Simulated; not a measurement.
Zn_Li in rock-salt LiF (start: the Li site; 64-site cell, 2×2×2 shifted sampling). Calculation: PBE, PAW (plane waves to 420 eV). Total energies of the localised charge states, counted from that of charge +1, and their image corrections (point charge with alignment); the host's valence-band maximum lies at 0.763 eV on the cells' energy zero and its gap is 8.83 eV.

```json
[
 {"charge": "+1", "moment (μB)": "not spin-polarised", "E − E(first) (eV)": "0.000", "correction (eV)": "0.499"},
 {"charge": "0", "moment (μB)": "1.0", "E − E(first) (eV)": "7.623", "correction (eV)": "0.000"},
 {"charge": "−1", "moment (μB)": "not spin-polarised", "E − E(first) (eV)": "14.615", "correction (eV)": "-0.115"}
]
```

Problem. Derive the transition levels above the valence-band maximum and say which of them are thermodynamic.

Solution. A level is the Fermi energy at which two charges have equal formation energy: ε(q/q′) = [E(q′) + corr(q′) − E(q) − corr(q)] / (q − q′) − E_VBM.
ε(+1/0) = [(7.623 + 0.000) − (0.000 + 0.499)] / 1 − 0.763 = 6.36 eV
ε(0/−1) = [(14.615 + -0.115) − (7.623 + 0.000)] / 1 − 0.763 = 6.11 eV
Charge 0 lies above the lower envelope where its neighbours cross, so the level that counts is ε(+1/−1) = [(14.615 + -0.115) − (0.000 + 0.499)] / 2 − 0.763 = 6.24 eV.
Thermodynamic levels at least 0.1 eV inside the gap: (+1/−1) at 6.24 eV. They hold to tenths of an eV in this cell. Only the charges listed were compared.
